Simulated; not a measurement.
Input and output of a zone-centre phonon calculation for LaAlH6 (R-3m, 8 atoms in the cell).

Level of theory: LDA (PW92), PAW files made with PBE (plane waves).

```
LaAlH6
1.0
    3.27429     1.89041     2.10762
   -3.27429     1.89041     2.10762
    0.00000    -3.78082     2.10762
La Al H
1 1 6
Cartesian
  0.00000   0.00000   3.16142
  0.00000   0.00000   0.00000
  2.12213   1.22521   3.21118
 -2.12213  -1.22521   3.11166
 -2.12213   1.22521   3.21118
  2.12213  -1.22521   3.11166
  0.00000  -2.45043   3.21118
  0.00000   2.45043   3.11166
```

Reference input (self-consistent single point, DFT, PBEsol, plane waves, PAW files made with PBE): kpoints.mp_grid.grid = 6 6 6; hamiltonian.xc = pbesol; hamiltonian.pseudopotentials = {kind: paw} (an earlier, softer set of the program's PAW files); scf.occupations.method = fixed. This run's input differs from it in these lines:

Input:
```diff
@@ -18,3 +18,3 @@
 hamiltonian:
-  xc: pbesol
+  xc: lda
   pseudopotentials:
@@ -25,6 +25,6 @@
     method: fixed
-output:
-  forces: true
-  eigenvalues: true
-  stress: true
+phonons:
+  method: dfpt
+  dielectric: true
+  rigid_motions: translations
```

Log, with long lists cut:

```
SCF iter   1: F=—  HF=-6686.998014 eV  |F-HF|=—  |Δ(HF+E_count)|=         —  Δρ=6.83e-2  dr2=3.16e0  ethr=3.10e-3  ⟨swp⟩=4.5  Hψ=8595  notcnv=0  defer=356
all-band conjugate gradients solve this SCF's bands
preconditioner: auto → none
SCF iter   2: F=—  HF=-6685.989952 eV  |F-HF|=—  |Δ(HF+E_count)|=    1.01e0  Δρ=2.04e-2  dr2=3.27e-1  ethr=3.10e-3  ⟨swp⟩=2.6  Hψ=4425  notcnv=0  defer=251
SCF iter   3: F=—  HF=-6685.889197 eV  |F-HF|=—  |Δ(HF+E_count)|=   1.01e-1  Δρ=7.29e-3  dr2=7.20e-2  ethr=1.63e-3  ⟨swp⟩=3.3  Hψ=4532  notcnv=0  defer=311
   [... lines left out ...]
SCF iter   6: F=—  HF=-6685.866647 eV  |F-HF|=—  |Δ(HF+E_count)|=   1.04e-5  Δρ=4.05e-5  dr2=5.28e-7  ethr=2.57e-7  ⟨swp⟩=2.3  Hψ=2735  notcnv=0  defer=336
SCF iter   7: F=—  HF=-6685.866648 eV  |F-HF|=—  |Δ(HF+E_count)|=   3.58e-7  Δρ=7.84e-6  dr2=2.12e-8  ethr=2.64e-9  ⟨swp⟩=1.9  Hψ=2453  notcnv=0  defer=126
SCF iter   8: F=—  HF=-6685.866648 eV  |F-HF|=—  |Δ(HF+E_count)|=   2.69e-9  Δρ=3.64e-7  dr2=1.28e-10  ethr=1.06e-10  ⟨swp⟩=2.9  Hψ=2899  notcnv=0  defer=126
SCF iter   9: F=-6685.866648 eV  HF=-6685.866648 eV  |F-HF|=9.09e-13  |Δ(HF+E_count)|=  8.19e-12  Δρ=3.88e-8  dr2=9.93e-13  ethr=1.00e-12  ⟨swp⟩=11.4  Hψ=12272  notcnv=0
SCF 1 converged in 9 iterations: F = -6685.866648 eV  dr2 = 9.93e-13
DFPT response loops at Γ: preconditioner auto → none (the input reference at scf.mixing.eps_inf says where Resta's filter doesn't serve); β = 0.50 …
── the response to a field inside a basis, on 6×6×6 k-points: an SCF that follows is theirs, and a resumed run solves both again ──
Crystal: 8 atoms, lattice volume = 78.274 Å³
Bands: 11, of which v1, the nominal top of the filled ones, is band 10 counted from 1 (9 counted from 0)
k-points: 28 of 216
Initial density: handed on by an earlier stage of this run
Initial wavefunctions: pseudopotential atomic-orbital guess (no wavefunctions were taken with the density)
Eigensolver: Dense (28 Hₖ)
   [... lines left out ...]
WARN: field response: ε∞ stands inside a basis, on 6×6×6 points …
Free energy (F): -6685.866648 eV
Fermi energy:    5.069788 eV
   [... lines left out ...]
       -146.96      1             0.0000
        194.15      1             4.6591
        216.78      1             1.0469
   [... 15 lines left out ...]
  optical modes at Γ + LO–TO along q̂ = [0.0000, 0.0000, 1.0000]:
      ω (cm⁻¹)  modes    IR ((D/Å)²/amu)
       -146.96      1             0.0000
        194.15      2             9.3182
        312.85      1             1.6537
   [... 11 lines left out ...]
```

The ground state converged in 9 iterations. 

Summary of the result:
- Free energy E − TS (on the zero of these files) = -6685.8666 eV
- Top of the valence band (on the code's own zero) = 5.07 eV
- Gap on the k-point mesh = 2.20 eV
- Zone-centre frequencies (cm⁻¹; negative means imaginary) = -147, 0, 0, 0, 194, 194, 284, 623, 623, 677, 711, 711, 731, 828, 828, 908, 908, 1007, 1366, 1366, 1383, 1383, 1477, 1604
- ε∞ at this k-point mesh, which may be far from converged in small-gap cells (xx, yy, zz) = 6.50, 6.50, 6.65
- Born charges at this mesh (mean of the diagonal, e) = La 3.85, Al 2.43, H -1.05, H -1.05, H -1.05, H -1.05, H -1.05, H -1.05

The starting cell comes from a database of computed structures (which also holds hypothetical and non-ambient phases and stackings), without a prior relaxation at this level. Its lattice was rescaled by a random factor within 2.5 % of one. The frequencies listed for the zone centre hold no LO-TO term.

Cost on one core of a shared machine: roughly 3 min.
